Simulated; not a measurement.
**Response to strain in Ag2O**

Base system: Ag2O (space group Pn-3m, No. 224).

```
Ag2O
1.0
    4.81239     0.00000     0.00000
    0.00000     4.81239     0.00000
    0.00000     0.00000     4.81239
Ag O
4 2
Direct
  0.75000   0.25000   0.75000
  0.25000   0.75000   0.75000
  0.75000   0.75000   0.25000
  0.25000   0.25000   0.25000
  0.00000   0.00000   0.00000
  0.50000   0.50000   0.50000
```

Strains are applied to the cell and any free atomic positions relax.

Level of theory: PBE, PAW, cutoff 420 eV, without spin-orbit coupling.

| isotropic strain (%) | pressure (GPa) |
|---|---|
| 0 | 0.0 |
| 0.6 | -1.2 |
| 1.2 | -2.3 |
| 1.8 | ? |
| 2.4 | -4.1 |
| 3 | -4.9 |

Fit P = P₀ − Bδ + Cδ² with δ = (1 + ε)³ − 1 to the rows shown and predict the withheld row.

Least squares on the printed values gives P₀ = 0.0 GPa, B = 68.8 GPa, C = 175 GPa (largest residual 0.0 GPa); this predicts -3.3 GPa, and the run gives -3.3 GPa, in agreement.

The mesh was chosen for an insulator and is coarse for the gapless case. Stability against distortions was not tested. No Hubbard U is applied, and correlation can decide whether such a compound is a metal. The final runs are not spin-polarised.
